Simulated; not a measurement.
Levels about the gap of amorphous Hf18O37Li2 (57 atoms in a cell of 722 Å³, 8.78 g/cm³; zone centre alone, so wide bands show as single levels with stretches between that a denser mesh fills), at the geometry that PBE relaxed, where it gives -2.6 GPa on a denser mesh. The participation number counts the atoms over which a state spreads; weights are charges in smoothed Voronoi cells. The levels come from a single point, so bond lengths are those of that geometry. Method of the levels: PBE, scalar-relativistic without spin-orbit coupling. Sampling: the zone centre alone; Fermi-Dirac width 0.02 eV; no spin polarisation. At PBE the levels at the filled edge of the gap lie mostly on O and spread over 10.3 to 18.8 atoms each, so none is bound to a single site.

Preparation: random packing, a CHGNet melt and quench, and a DFT relaxation. O atoms were pushed apart under 1.9 Å during the dynamics, to hinder bonds among them. The hot cell started wider than the set density and was brought back towards it in steps. It is the lowest in DFT energy of 2 quenches. It is a model cell: composition and starting density were chosen by hand, and all elements were melted together. No dispersion term was used. Its density started from a set value of 8.78 and ended at 8.78 g/cm³. The quench (nominally 380 K/ps over its main leg) was far faster than any real one, so the model tends to hold more defects than a real film. Values belong to this one cell and scatter from quench to quench. The volume was held where the preparation left it and the shape relaxed, at a PBE pressure of -2.6 GPa (tension). Stress components on the final sampling reach 2.7 GPa.

| E - E(highest filled), eV | filling | participation number | largest on | weight O | weight Hf | weight Li |
|---|---|---|---|---|---|---|
| -0.36 | filled | 18.8 | O, 3 neighbours | 0.94 | 0.06 | 0.00 |
| -0.29 | filled | 13.9 | O, 3 neighbours | 0.94 | 0.06 | 0.00 |
| -0.26 | filled | 14.3 | O, 3 neighbours | 0.94 | 0.05 | 0.01 |
| -0.19 | filled | 14.7 | O, 4 neighbours | 0.94 | 0.06 | 0.00 |
| -0.09 | filled | 13.9 | O, 3 neighbours | 0.95 | 0.05 | 0.00 |
| -0.01 | filled | 18.2 | O, 4 neighbours | 0.95 | 0.05 | 0.00 |
| 0.00 | filled | 10.3 | O, 3 neighbours | 0.95 | 0.05 | 0.00 |
| 3.81 | empty | 19.8 | Hf, 7 neighbours | 0.45 | 0.52 | 0.04 |
| 4.11 | empty | 24.9 | Hf, 7 neighbours | 0.41 | 0.59 | 0.00 |
| 4.27 | empty | 31.2 | Hf, 7 neighbours | 0.41 | 0.56 | 0.03 |
| 4.28 | empty | 26.6 | Hf, 7 neighbours | 0.38 | 0.61 | 0.00 |
| 4.41 | empty | 26.8 | Hf, 7 neighbours | 0.38 | 0.60 | 0.02 |
| 4.48 | empty | 19.5 | Hf, 6 neighbours | 0.40 | 0.60 | 0.00 |
| 4.51 | empty | 26.6 | Hf, 6 neighbours | 0.37 | 0.62 | 0.00 |

The level that spreads over the fewest atoms among these is the filled one at +0.00 eV. Its largest weight is on an O atom, which has 3 neighbours (Hf 1.99 Å, Hf 2.11 Å, Hf 2.15 Å).
